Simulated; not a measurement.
The reference is HgTe in the zinc blende structure (space group F-43m, No. 216).

```
CELL_PARAMETERS angstrom
      0.00000     3.32533     3.32533
      3.32533     0.00000     3.32533
      3.32533     3.32533     0.00000
ATOMIC_POSITIONS crystal
  Te 0.75000 0.75000 0.75000
  Hg 0.00000 0.00000 0.00000
```

Level of theory: PBE, no spin-orbit coupling.

Before the change:

```
Item       Result
--------  -------
Band gap     zero
Pressure  0.0 GPa
```

It is then changed as follows: an isotropic linear strain of +5.69 %; the atoms relax in the strained cell.

Estimate the effect on the band gap.

The band gap remains zero.

What happens to the energy relative to the base?

The energy grows by 91 meV/atom.

What happens to the pressure?

The pressure goes from zero to -3.7 GPa.

Spin-orbit coupling, missing from the scalar runs, can matter with Hg and Te. No phonon test of stability was made. All final runs are without spin polarisation. The zero gap is a property of the material: HgTe is a semimetal with inverted bands, whose highest filled and lowest empty bands touch at Γ by cubic symmetry, which an isotropic strain keeps.
